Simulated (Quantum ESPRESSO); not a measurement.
**A self-consistent single point of potassium cyclotetraphosphate tetrahydrate, K4P4O12·4H2O (I-4, 32 atoms in the cell), with Quantum ESPRESSO**

The composition equals that of KH2PO4, but this crystal holds rings of four corner-sharing PO4 tetrahedra and water molecules.

Computed with LDA (PZ), GBRV 1.5 ultrasoft (LDA) pseudopotentials (plane waves; Quantum ESPRESSO 7.5).

The input file:

```fortran
&CONTROL
   calculation = 'scf',
   outdir = './tmp',
   pseudo_dir = './',
   tprnfor = .true.,
   tstress = .true.,
/
&SYSTEM
   ibrav = 0,
   nat = 32,
   ntyp = 4,
   ecutwfc = 40,
   ecutrho = 200,
   occupations = 'smearing',
   smearing = 'fd',
   degauss = 0.0073499,
/
&ELECTRONS
   conv_thr = 1.0d-8,
   mixing_beta = 0.7,
/
ATOMIC_SPECIES
K     39.0983  k_lda_v1.4.uspp.F.UPF
P     30.9738  p_lda_v1.5.uspp.F.UPF
O     15.9990  o_lda_v1.2.uspp.F.UPF
H      1.0080  h_lda_v1.4.uspp.F.UPF
CELL_PARAMETERS {angstrom}
  -4.6369670000     4.6369670000     5.2628370000
   4.6369670000    -4.6369670000     5.2628370000
   4.6369670000     4.6369670000    -5.2628370000
ATOMIC_POSITIONS {crystal}
K     0.3776000000    0.5924700000    0.7036700000
K     0.4075300000    0.1112000000    0.7851300000
K     0.8888000000    0.6739300000    0.2963300000
K     0.3260700000    0.6224000000    0.2148700000
P     0.2179200000    0.0707900000    0.2897100000
P     0.9292100000    0.2189200000    0.1471300000
P     0.7810800000    0.9282100000    0.7102900000
P     0.0717900000    0.7820800000    0.8528700000
O     0.8348000000    0.9514000000    0.5646000000
O     0.0486000000    0.6132000000    0.8834000000
O     0.3868000000    0.2702000000    0.4354000000
O     0.7298000000    0.1652000000    0.1166000000
O     0.2075000000    0.9262000000    0.3547000000
O     0.0738000000    0.4285000000    0.2813000000
O     0.5715000000    0.8528000000    0.6453000000
O     0.1472000000    0.7925000000    0.7187000000
O     0.2122000000    0.9868000000    0.0740000000
O     0.0132000000    0.0872000000    0.2254000000
O     0.9128000000    0.1382000000    0.9260000000
O     0.8618000000    0.7878000000    0.7746000000
O     0.5691000000    0.4101000000    0.2566000000
O     0.5899000000    0.8465000000    0.1590000000
O     0.1535000000    0.3125000000    0.7434000000
O     0.6875000000    0.4309000000    0.8410000000
H     0.6350000000    0.3380000000    0.2290000000
H     0.6620000000    0.8910000000    0.2970000000
H     0.1090000000    0.4060000000    0.7710000000
H     0.5940000000    0.3650000000    0.7030000000
H     0.5200000000    0.3910000000    0.3410000000
H     0.6090000000    0.9500000000    0.1290000000
H     0.0500000000    0.1790000000    0.6590000000
H     0.8210000000    0.4800000000    0.8710000000
K_POINTS {automatic}
3 3 3  0 0 0
```

The program printed (abridged):

```
     Message from routine setup:
     using ibrav=0 with symmetry is DISCOURAGED, use correct ibrav instead
     G-vector sticks info
     --------------------
     sticks:   dense  smooth     PW     G-vecs:    dense   smooth      PW
     Sum        3919    3125    851               145925   104293   14893

     bravais-lattice index     =            0
     lattice parameter (alat)  =      15.8895  a.u.
     unit-cell volume          =    3054.5309 (a.u.)^3
     number of atoms/cell      =           32
     number of atomic types    =            4
     number of electrons       =       160.00
     number of Kohn-Sham states=           96
     kinetic-energy cutoff     =      40.0000  Ry
     charge density cutoff     =     200.0000  Ry
     scf convergence threshold =      1.0E-08
     mixing beta               =       0.7000
     number of iterations used =            8  plain     mixing
     Exchange-correlation=  SLA  PZ   NOGX NOGC
                           (   1   1   0   0   0   0   0)

     crystal axes: (cart. coord. in units of alat)
               a(1) = (  -0.551472   0.551472   0.625906 )
               a(2) = (   0.551472  -0.551472   0.625906 )
               a(3) = (   0.551472   0.551472  -0.625906 )

     reciprocal axes: (cart. coord. in units 2 pi/alat)
               b(1) = (  0.000000  0.906665  0.798842 )
               b(2) = (  0.906665  0.000000  0.798842 )
               b(3) = (  0.906665  0.906665  0.000000 )

     ./k_lda_v1.4.uspp.F.UPF
     Pseudo is Ultrasoft + core correction, Zval =  9.0
     Using radial grid of  841 points,  6 beta functions with:
     Q(r) pseudized with  6 coefficients,  rinner =    1.500   1.500   1.500
                                                       1.500   1.500

     ./p_lda_v1.5.uspp.F.UPF
     Pseudo is Ultrasoft + core correction, Zval =  5.0
     Using radial grid of  903 points,  6 beta functions with:
   [... lines left out ...]
   [... 21 lines left out ...]
        28        H      tau(  28) = (   0.2613975   0.5139715   0.1602319  )
        29        H      tau(  29) = (   0.1169120   0.2591916   0.3567664  )
        30        H      tau(  30) = (   0.2591916  -0.1169120   0.8950454  )
        31        H      tau(  31) = (   0.4345596   0.2922799  -0.2691395  )
        32        H      tau(  32) = (   0.2922799   0.6683836   0.2691395  )

     number of k points=     6  Fermi-Dirac smearing, width (Ry)=  0.0073
                       cart. coord. in units 2pi/alat
        k(    1) = (   0.0000000   0.0000000   0.0000000), wk =   0.0740741
        k(    2) = (   0.3022217   0.3022217   0.0000000), wk =   0.2962963
        k(    3) = (   0.3022217   0.0000000   0.2662807), wk =   0.5925926
        k(    4) = (   0.6044434   0.3022217   0.2662807), wk =   0.5925926
        k(    5) = (  -0.0000000  -0.0000000   0.5325614), wk =   0.1481481
        k(    6) = (  -0.0000000   0.6044434  -0.0000000), wk =   0.2962963

     Dense  grid:   145925 G-vectors     FFT dimensions: (  72,  72,  72)

     Smooth grid:   104293 G-vectors     FFT dimensions: (  64,  64,  64)

     Initial potential from superposition of free atoms

     starting charge     157.9882, renormalised to     160.0000
     Self-consistent Calculation

     iteration #  1     ecut=    40.00 Ry     beta= 0.70
     Davidson diagonalization with overlap
     ethr =  1.00E-02,  avg # of iterations =  4.5

     total energy              =    -814.97339595 Ry
     estimated scf accuracy    <       5.34194190 Ry

     iteration #  2     ecut=    40.00 Ry     beta= 0.70
     Davidson diagonalization with overlap
     ethr =  3.34E-03,  avg # of iterations =  3.0

     total energy              =    -816.26811033 Ry
     estimated scf accuracy    <       7.42401741 Ry

     iteration #  3     ecut=    40.00 Ry     beta= 0.70
     Davidson diagonalization with overlap
     ethr =  3.34E-03,  avg # of iterations =  2.0

     total energy              =    -817.56630473 Ry
     estimated scf accuracy    <       0.23077037 Ry

   [... 7 blocks of this kind left out ...]

     iteration # 11     ecut=    40.00 Ry     beta= 0.70
     Davidson diagonalization with overlap
     ethr =  1.66E-10,  avg # of iterations =  6.2

     total energy              =    -817.68909176 Ry
     estimated scf accuracy    <       0.00000008 Ry

     iteration # 12     ecut=    40.00 Ry     beta= 0.70
     Davidson diagonalization with overlap
     ethr =  5.08E-11,  avg # of iterations =  3.3
     End of self-consistent calculation

          k = 0.0000 0.0000 0.0000 ( 13005 PWs)   bands (ev):

   -26.2040 -26.1933 -26.1933 -26.1876 -20.2372 -19.3434 -19.3434 -17.8270
   -17.7879 -17.6273 -17.5979 -17.5979 -17.5617 -16.8586 -16.8586 -16.7126
   -16.2704 -16.1900 -16.1900 -16.1406 -10.0352  -9.9911  -9.9451  -9.9451
    -9.9096  -9.8929  -9.8913  -9.8913  -9.8737  -9.8472  -9.8472  -9.8300
    -9.3704  -8.4450  -8.4450  -6.8226  -6.2618  -6.2464  -6.2464  -6.2005
    -4.8385  -4.3779  -4.2750  -4.1084  -4.1084  -3.6279  -3.6279  -3.5288
    -3.0215  -2.5084  -2.4459  -2.4091  -2.4091  -1.9749  -1.8695  -1.8695
    -1.8431  -1.7698  -1.7698  -1.5289  -1.4571  -1.0736  -1.0736  -0.8012
    -0.5514  -0.5514  -0.5491  -0.2943  -0.1907  -0.1860  -0.1059  -0.0940
    -0.0940  -0.0456  -0.0456   0.0773   0.1840   0.2925   0.2940   0.2940
     5.2278   7.9030   7.9030   8.1197   8.2156   8.2995   8.3036   8.3086
     8.3086   8.6074   8.8333   8.8334   8.9754   9.0253   9.1210   9.2785

          k = 0.3022 0.3022 0.0000 ( 12991 PWs)   bands (ev):

   -26.2019 -26.1954 -26.1922 -26.1887 -20.2360 -19.3476 -19.3439 -17.8302
   -17.8207 -17.6214 -17.5933 -17.5634 -17.5411 -16.8792 -16.8568 -16.7220
   -16.2580 -16.2075 -16.1876 -16.1379  -9.9792  -9.9755  -9.9516  -9.9275
    -9.9078  -9.9017  -9.8946  -9.8894  -9.8769  -9.8641  -9.8501  -9.8384
    -9.4172  -8.4492  -8.4394  -6.8211  -6.3034  -6.2665  -6.2367  -6.2119
    -4.6911  -4.3776  -4.2742  -4.1889  -4.0423  -3.6888  -3.6270  -3.5633
    -2.8646  -2.5346  -2.4661  -2.3961  -2.2847  -2.0691  -2.0418  -1.8892
    -1.8464  -1.7878  -1.7181  -1.4921  -1.3371  -1.1646  -1.1082  -0.8083
    -0.6443  -0.6293  -0.4960  -0.2745  -0.1987  -0.1408  -0.1233  -0.1106
    -0.0875  -0.0419  -0.0162   0.0370   0.2255   0.2781   0.3046   0.3098
     5.8726   7.1702   7.6921   7.8214   8.0396   8.1147   8.2364   8.4768
     8.5310   8.6158   8.6738   8.7442   8.9542   9.0891   9.2017   9.2671

   [... 4 blocks of this kind left out ...]

     the Fermi energy is     2.8061 ev

!    total energy              =    -817.68909179 Ry
     estimated scf accuracy    <          3.9E-09 Ry
   [... lines left out ...]

     convergence has been achieved in  12 iterations

     Forces acting on atoms (cartesian axes, Ry/au):

     atom    1 type  1   force =    -0.00352108   -0.00351570    0.00054837
     atom    2 type  1   force =    -0.00351570    0.00352108   -0.00054837
     atom    3 type  1   force =     0.00352108    0.00351570    0.00054837
     atom    4 type  1   force =     0.00351570   -0.00352108   -0.00054837
     atom    5 type  2   force =     0.00319906    0.00882044    0.00581312
     atom    6 type  2   force =     0.00882044   -0.00319906   -0.00581312
   [... 21 lines left out ...]
     atom   28 type  4   force =    -0.09621779   -0.12404118    0.00489520
     atom   29 type  4   force =    -0.02085810    0.01614963   -0.01465295
     atom   30 type  4   force =     0.01614963    0.02085810    0.01465295
     atom   31 type  4   force =     0.02085810   -0.01614963   -0.01465295
     atom   32 type  4   force =    -0.01614963   -0.02085810    0.01465295

     Total force =     0.493360     Total SCF correction =     0.000207

          total   stress  (Ry/bohr**3)                   (kbar)     P=      -54.96
  -0.00029695   0.00000000  -0.00000000          -43.68        0.00       -0.00
   0.00000000  -0.00029695   0.00000000            0.00      -43.68        0.00
  -0.00000000  -0.00000000  -0.00052698           -0.00       -0.00      -77.52

   JOB DONE.
```

The run converged in 12 iterations.

The starting cell comes from a database of published, mostly measured structures (it also holds non-ambient and calculated ones), without a prior relaxation at this level. Its lattice was rescaled by a random factor within 2.5 % of one. With a pressure of about -5 GPa the cell is away from its equilibrium volume at this level. Forces in this geometry exceed 1 eV/Å.

Cost on one core of a shared machine: roughly 5 min.
